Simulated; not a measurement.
A structure of rock-salt BaO (0 0 1) on silicon (0 0 1) (film strained to the substrate, started from cuts of the bulks and a machine-learned relaxation; slabs Si12 and Ba4O4, which can lie off the formulas) off equilibrium:

```
CELL_PARAMETERS angstrom
      3.86787     0.00000     0.11292
      0.00000     3.86787     0.11934
      0.15686     1.80858    29.45039
ATOMIC_POSITIONS crystal
  Si 0.09473 0.04458 0.10911
  Si 0.60767 0.13002 0.06326
  Si 0.56635 0.47935 0.20259
  Si 0.07907 0.51038 0.15592
  Si 0.04223 0.91786 0.29512
  Si 0.55401 0.94799 0.24874
  Si 0.51976 0.35416 0.38783
  Si 0.03130 0.38609 0.34147
  Si 0.99845 0.78821 0.48058
  Si 0.50955 0.82166 0.43407
  Si 0.47712 0.17582 0.57350
  Si 0.98837 0.25339 0.52777
  Ba 0.41993 0.02947 0.74920
  Ba 0.95850 0.63058 0.64527
  Ba 0.34124 0.84411 0.95947
  Ba 0.88197 0.44407 0.85294
  O  0.91872 0.53266 0.73355
  O  0.46259 0.14423 0.63192
  O  0.85433 0.39874 0.93972
  O  0.38882 0.95792 0.83622
```

These are PBE (plane waves to 420 eV, PAW) values and carry that method's errors. Spin–orbit coupling is left out; the runs are not spin-polarised. Its k-point mesh 6×6×1, Fermi–Dirac width 0.05 eV.

Task: What forces act on the atoms (eV/Å, in the order given), and what is the pressure?

Result: 
```tsv
atom	Fx	Fy	Fz
Si1	0.014	0.032	0.080
Si2	-0.061	-0.099	-0.062
Si3	0.020	0.056	-0.146
Si4	-0.023	0.082	0.038
Si5	-0.002	0.014	0.001
Si6	0.014	-0.025	0.033
Si7	-0.003	0.001	-0.041
Si8	0.011	-0.027	0.005
Si9	-0.025	-0.041	0.097
Si10	0.019	-0.024	0.074
Si11	0.001	-0.196	-0.467
Si12	-0.010	0.036	0.628
Ba13	-0.038	-0.022	0.537
Ba14	-0.024	-0.039	-0.316
Ba15	0.036	-0.015	0.452
Ba16	-0.009	-0.007	0.313
O17	0.040	0.059	-0.443
O18	-0.026	0.175	0.264
O19	0.052	0.028	-0.705
O20	0.013	0.013	-0.343
```

Pressure: -0.96 GPa.
